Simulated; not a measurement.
Take PbTe in the rock salt structure (space group Fm-3m, No. 225; a = 6.5694 Å) as the base.

The other end (x = 1) is PbS in the rock salt structure (space group Fm-3m, No. 225): 27.12 Å³/atom, gap 0.50 eV.

Computed with DFT with PBE, PAW potentials and a 420 eV plane-wave cutoff, no SOC, earlier PAW set.

Base values:

| Property | Value |
|---|---|
| Band gap | 0.83 eV |

It is then changed as follows: S replaces 50.0 % of the Te, ordered in a cell of 8 atoms (starting symmetry C2/m) and fully relaxed.

Tabulated Pauling electronegativity and covalent radius: Te 2.10, 1.38 Å; S 2.58, 1.05 Å.

Starting cell:

```
CELL_PARAMETERS angstrom
      0.00000    -3.15084    -3.15084
     -3.15084    -3.15084     6.30168
     -6.30168     3.15084    -3.15084
ATOMIC_POSITIONS crystal
  Te 0.00000 0.00000 0.00000
  S  0.50000 0.00000 0.50000
  Te 0.75000 0.50000 0.25000
  S  0.25000 0.50000 0.75000
  Pb 0.87500 0.75000 0.62500
  Pb 0.37500 0.75000 0.12500
  Pb 0.62500 0.25000 0.87500
  Pb 0.12500 0.25000 0.37500
```

Task: What happens to the band gap and gap character?

Result: The band gap drops by 0.179 eV, from 0.83 eV to 0.66 eV; the gap character (in this cell's own zone, which can be folded) is indirect, M₂ → Γ.

These are small ordered cells, not random alloys; other orderings at the same x differ. With Pb and Te present, leaving out spin-orbit coupling can change the band edges. No phonon test of stability was made. Labels are those of the standard path for the cell's own space group.
